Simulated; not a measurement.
Worked example: self-consistent single point of a (111) slab of Nb3Sn (cut from a parent of space group no. 223; 16 atoms in the cell).

Method: r2SCAN, PAW files made with PBE (plane waves).

```xyz
16
Lattice="7.4171 0.0000 0.0000 3.7086 6.4234 0.0000 0.0000 0.0000 21.3798" Properties=species:S:1:pos:R:3 pbc="T T T"
Nb     0.8876     1.0934     9.5371
Nb     2.7419     2.1640     8.0000
Nb    10.1590     5.3757     8.0000
Nb     4.5961     4.3051     9.5371
Nb     7.3776     3.7698     8.0000
Nb     7.3776     5.9110     9.5371
Nb     8.3047     5.3757    12.6112
Nb     6.4504     0.0228    11.0742
Nb     6.4504     3.2345    11.0742
Nb     8.3047     2.1640    12.6112
Nb     3.6690     1.6287    11.0742
Nb     3.6690     3.7698    12.6112
Sn     9.2318     3.7698    10.3056
Sn     5.5233     1.6287     8.7686
Sn     5.5233     1.6287    13.3798
Sn     5.5233     5.9110    11.8427
```

Reference input (self-consistent single point, DFT, PBE, plane waves, PAW files): basis.ecutwfc = 420 eV; kpoints.mp_grid.grid = 4 4 1; hamiltonian.xc = pbe; hamiltonian.pseudopotentials = {kind: paw} (the program's default PAW files); scf.occupations.method = gaussian; scf.occupations.width = 0.2 eV; efield.axis = 3; efield.dipole_correction = true. This run's input differs from it in these lines:

Input:
```diff
@@ -23,3 +23,3 @@
 basis:
-  ecutwfc: 420.0
+  ecutwfc: 500.0
 kpoints:
@@ -28,3 +28,3 @@
 hamiltonian:
-  xc: pbe
+  xc: r2scan
   pseudopotentials:
```

The program printed (abridged):

```
SCF iter   1: F=—  HF=-78920.245927 eV  |F-HF|=—  |Δ(HF+E_count)|=         —  Δρ=4.60e-2  dr2=9.52e1  dr2_τ=1.18e0  ethr=3.10e-3  p=0.000 e·Å  D=1.32e-7 V/Å  ΔV_dip=-0.00 eV  dr2_dipole=1.20e0  V_vac-E_F(+/−)=5.75/5.75 eV  ⟨swp⟩=9.2  Hψ=2475  notcnv=0
all-band conjugate gradients solve this SCF's bands
efield: sawtooth ramp at fractional position 0.9500 (placed from the atoms, in the widest stretch of the axis that holds none …
   [... lines left out ...]
SCF iter  11: F=—  HF=-78908.312528 eV  |F-HF|=—  |Δ(HF+E_count)|=   5.66e-7  Δρ=3.27e-6  dr2=3.08e-7  dr2_τ=1.11e-8  ethr=7.58e-10  p=-0.147 e·Å  D=-2.61e-2 V/Å  ΔV_dip=0.56 eV  dr2_dipole=4.09e-9  V_vac-E_F(+/−)=4.00/3.44 eV  ⟨swp⟩=3.2  Hψ=1059  [...]
SCF iter  12: F=-78908.312528 eV  HF=-78908.312528 eV  |F-HF|=5.17e-9  |Δ(HF+E_count)|=   9.69e-8  Δρ=1.44e-6  dr2=4.49e-8  dr2_τ=2.39e-9  ethr=4.72e-11  p=-0.147 e·Å  D=-2.61e-2 V/Å  ΔV_dip=0.56 eV  dr2_dipole=3.60e-10  V_vac-E_F(+/−)=4.00/3.44 eV  [...]
SCF 1 converged in 12 iterations: F = -78908.312528 eV  dr2 = 4.49e-8
Free energy (F): -78908.312528 eV
Internal energy: -78908.022107 eV  (E = F + TS)
E sigma→0 (E₀):  -78908.167317 eV
Entropy (-TS):   -0.290421 eV (-18.151 meV/atom)
Fermi energy:    2.524540 eV
Dipole field:    D = -0.026134 V/Å  (p = -0.147113 e·Å, saw-weighted, corrected)
Work function:   Φ+ = 3.9998 eV   Φ− = 3.4410 eV
Levels:          The Fermi level and band energies are counted from a zero that moves with the ramp; work functions are not
--- Forces (eV/Å), atoms counted from 1 ---
  atom   1  Nb     0.67132724     0.59940242    -0.48965784
  atom   2  Nb    -0.21299604     0.82307626     1.39181809
  atom   3  Nb    -0.60630693    -0.59599811     1.39181809
  atom   4  Nb    -0.85476134     0.28168523    -0.48965784
   [... lines left out ...]
  atom  10  Nb     0.33941577     0.06577686    -0.97494459
  atom  11  Nb    -0.30054821     0.87702968     0.12943089
  atom  12  Nb    -0.22667232     0.26105425    -0.97494459
  atom  13  Sn    -0.00000000     0.00000000    -0.07801362
  atom  14  Sn    -0.00000000     0.00000000    -0.65200825
  atom  15  Sn    -0.00000000     0.00000000     0.05224968
  atom  16  Sn     0.00000000    -0.00000000     0.50789649
```

The run converged in 12 iterations. Against the reference run the largest force goes from 1.469 to 1.631 eV/Å.

The starting cell comes from a database of computed structures (which also holds hypothetical and non-ambient phases and stackings), without a prior relaxation at this level. The slab is cut from that crystal, and its faces are unrelaxed. Its lattice was rescaled in the plane by a random factor within 2.5 % of one. Spin polarisation is off. Forces in this geometry exceed 1 eV/Å.

Cost on one core of a shared machine: roughly 2 min.
